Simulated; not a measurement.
## KF under a change: biaxial strain −3.00 %, plane normal [001], relaxed out of plane

The parent structure is KF in the rock salt structure (space group Fm-3m, No. 225; a = 5.421 Å). Axes: x, y, z lie along the cube axes.

Now apply this change: biaxial strain −3.00 %, plane normal [001], relaxed out of plane (Cartesian); in-plane vectors clamped, the third vector and the atoms free.

Computed with PBE, no spin-orbit coupling. Γ-centred 11×11×11 mesh, Fermi–Dirac width 0.05 eV.

The volume per atom shrinks by 0.89 Å³ to 19.02 Å³ and the space group changes from Fm-3m (No. 225) to I4/mmm (No. 139). The shortest interatomic distance drops by 0.081 Å to 2.629 Å and the energy increases by 8.5 meV/atom. The pressure (mean of the normal stresses, compression positive) goes from zero to 16.5 kbar and the band gap rises by 0.20 eV, from 5.96 eV to 6.16 eV. The gap character is still direct at Γ and the electron mass changes from 0.55 mₑ (at Γ) to 0.51 mₑ out of plane, 0.56 mₑ in plane (at Γ). The valence-band top at Γ (three highest levels, from the VBM) goes from 0.00, 0.00, 0.00 eV to 0.00, 0.00, -0.06 eV and the out-of-plane strain is +1.55 %. The ratio −ε⊥/ε∥ amounts to 0.52 and the mean in-plane stress (compression positive) comes out as +2.5 GPa.

Final structure (turned so that z lies along the plane normal):

```xyz
2
Lattice="3.7181 0.0000 0.0000 0.0000 3.7181 0.0000 1.8590 -1.8590 2.7525" Properties=species:S:1:pos:R:3 pbc="T T T"
K      0.0000     0.0000     0.0000
F      1.8590     1.8590     0.0000
```

Effective masses come from finite differences of ±0.01 Å⁻¹. Stability against distortions was not tested. k-point labels follow each cell's own Brillouin zone.
